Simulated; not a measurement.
The starting structures come from a database of crystals and need not be the phases stable at ambient conditions.

```yaml
crystal:
  lattice:
    - [3.86549, 0.00000, 0.00000]
    - [0.00000, 5.45561, 0.00000]
    - [0.00000, 0.00000, 3.86549]
  atoms:
    - { symbol: Al, position: [0.50000, 0.50000, 0.50000] }
    - { symbol: Ga, position: [0.00000, 0.00000, 0.00000] }
    - { symbol: P, position: [0.50000, 0.74961, 0.00000] }
    - { symbol: P, position: [0.00000, 0.25039, 0.50000] }
```

Space group of this cell: P-4m2. The cell is taken as given.

The current runs along the normal of the first two printed vectors, which is the (100) plane in the conventional tetragonal setting (fourfold axis along c; here that axis is the second vector). Gaps are those on an 8 × 6 × 8 k-mesh. All runs by the program, plane waves and PAW, without spin-orbit coupling; the base is PBEsol.

| run | mean pressure (GPa) | gap (eV) | mid-gap κ (1/Å) |
|---|---|---|---|
| base | -0.3 | 1.49 | 0.120 |
| all lengths scaled by 0.98 | 5.5 | [?] | [?] |
| all lengths scaled by 1.02 | -4.7 | [?] | [?] |
| lda in place of pbesol | -2.3 | 1.48 | 0.116 |
| lengths across the current scaled by 0.98, ions clamped | 3.4 | 1.39 | 0.123 |
| lengths across the current scaled by 1.02, ions clamped | -3.4 | 1.40 | 0.112 |
| lengths along the current scaled by 0.97, ions clamped | 2.5 | 1.28 | 0.122 |
| lengths along the current scaled by 1.03, ions clamped | -2.6 | [?] | [?] |

Task: Fill in the missing entries.

Result: 
- all lengths scaled by 0.98, gap (eV): 1.36
- all lengths scaled by 0.98, mid-gap κ (1/Å): 0.126
- all lengths scaled by 1.02, gap (eV): 1.47
- all lengths scaled by 1.02, mid-gap κ (1/Å): 0.107
- lengths along the current scaled by 1.03, ions clamped, gap (eV): 1.42
- lengths along the current scaled by 1.03, ions clamped, mid-gap κ (1/Å): 0.111
